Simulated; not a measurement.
A geometry from early in the relaxation of Si on the 1x1 (110) surface of zinc-blende GaAs (cut with top plane As + Ga), one in a 2x1 cell, started at the site 'hollow As-As-Ga-Ga'.

Host crystal: zinc-blende GaAs, with a band gap (PBE, scalar-relativistic without spin-orbit coupling).

```
CELL_PARAMETERS angstrom
      8.12558     0.00000     0.00000
      0.00000     5.74565     0.00000
      0.00000     0.00000    27.50000
ATOMIC_POSITIONS crystal
  As 0.00000 0.76212 0.34384
  As 0.50000 0.76212 0.34384
  Ga 0.25000 0.55290 0.36878
  Ga 0.75000 0.55290 0.36878
  As 0.25000 0.22684 0.42632
  As 0.75000 0.22684 0.42632
  Ga 0.00000 0.97490 0.42348
  Ga 0.50000 0.97490 0.42348
  As 0.00000 0.73333 0.49979
  As 0.50000 0.74060 0.50116
  Ga 0.25158 0.48260 0.49961
  Ga 0.74842 0.48260 0.49961
  As 0.25093 0.23257 0.57350
  As 0.74907 0.23257 0.57350
  Ga 0.00000 0.98239 0.57490
  Ga 0.50000 0.97531 0.57896
  As 0.00000 0.76885 0.65587
  As 0.50000 0.76230 0.65946
  Ga 0.25393 0.53552 0.63709
  Ga 0.74607 0.53552 0.63709
  Si 0.00000 0.23301 0.68251
```

Slab: 21 atoms, 8.6 Å thick at the start under the adsorbate (thin: gaps and levels are the slab's own); k 3x4x1, smearing 0.01 eV, dipole-corrected; one frame; symmetry of the start imposed; spin-polarised, no spin-orbit, no U, no dispersion correction.

Task: Which of the free atoms feel forces over three tenths of the largest in PBE, and what are they? Held atoms (counted from 1): 1, 2, 3, 4, 5, 6, 7, 8.

Result: 

```
atom  Fx (eV/Å)     Fy     Fz
----  ---------  -----  -----
Ga19      -0.19  -0.41   0.56
Ga20       0.19  -0.41   0.56
As17       0.00   0.62  -0.23
Si21       0.00   0.10  -0.60
```
